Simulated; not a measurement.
TeO2 (P2₁2₁2₁, No. 19) was calculated with PBE-D3(BJ) (plane waves, PAW).

Numerical settings: plane-wave cutoff 500 eV, scalar-relativistic PAW data made under PBE.

Computed at the level's own relaxed cell.

**Question.** Give the computed equilibrium volume per atom.

**Answer.** 
- equilibrium volume per atom = 15.35 Å³/atom

Spin–orbit coupling is not included.

The computed numbers hold no vibrational or temperature effects.

The result took around 4 core-minutes (rough).

The program is an electronic-structure code.
